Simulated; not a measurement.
## Ag2O under a change: biaxial strain +0.50 %, plane normal [111], relaxed out of plane

The reference is Ag2O (space group Pn-3m, No. 224; a = 4.812 Å). Axes: x, y, z lie along the cube axes.

The change: tensile biaxial strain of 0.50 % in the plane normal to [111], as in epitaxy on a mismatched substrate; the out-of-plane cell vector and the atoms relax.

Method: PBE, PAW, 420 eV (no SOC). k-mesh 7×7×7 (Γ-centred); smearing 0.05 eV (Fermi–Dirac).

The volume per atom remains 18.58 Å³ and the space group becomes R-3m (No. 166) (base: Pn-3m (No. 224)). The shortest interatomic distance hardly moves (2.084 Å against 2.082 Å) and the energy hardly moves. The pressure (mean of the normal stresses, compression positive) is still 0.0 GPa and the band gap is still zero. The out-of-plane strain comes out as -0.97 % (rough) and the mean in-plane stress (compression positive) amounts to 0.0 GPa (rough).

Final structure (turned so that z lies along the plane normal):

```yaml
crystal:
  lattice:
    - [6.83977, 0.00000, 0.00000]
    - [3.41989, 5.92341, 0.00000]
    - [3.41989, -1.97447, 2.75162]
  atoms:
    - { symbol: Ag, position: [0.00000, 0.25000, 0.75000] }
    - { symbol: Ag, position: [0.50000, 0.75000, 0.75000] }
    - { symbol: Ag, position: [0.00000, 0.75000, 0.75000] }
    - { symbol: Ag, position: [0.50000, 0.25000, 0.75000] }
    - { symbol: O, position: [0.00445, 0.99777, 0.99332] }
    - { symbol: O, position: [0.99555, 0.50223, 0.50668] }
```

The mesh was chosen for an insulator and is coarse for the gapless case. Without a gap, meshes like the base's 7×7×7 leave anisotropic stresses uncertain by several tenths of a GPa, and small strain energies with them. Whether these cells are dynamically stable was not tested. No Hubbard U is applied, and correlation can decide whether such a compound is a metal. All final runs are without spin polarisation. A zero or small gap of Ag2O can be the functional's error rather than a property of the material.
